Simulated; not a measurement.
Cr on the Si site (Cr_Si) in silicon (start: the Si site; 64-site cell, 2×2×2 shifted sampling), host crystal and elements as references (Δμ(Si) = 0.00 eV, Δμ(Cr) = 0.00 eV; Cr taken from its element, since no compound that bounds it was computed at this level; only phases computed here count, gases as isolated molecules at 0 K). Level of theory: PBE, PAW (plane waves to 420 eV). In charge state 0 (moment 2.0 μB) the formation energy is 2.49 eV. The crystal has 4.89 × 10^22 Si sites per cm³.

Question: Estimate the concentration of the neutral defect at 1100 K for these chemical potentials in the dilute limit, leaving out vibrational entropy and degeneracy.

Answer: kT = 0.0948 eV; c = N exp(−E_f / kT) = 4.89 × 10^22 × exp(−26.3) ≈ 2 × 10^11 cm^-3. An error of 0.2 eV in E_f moves this by a factor of 8. In true equilibrium chromium silicides form and hold Δμ(Cr) below zero in silicon, so that at this E_f the value is an upper limit.
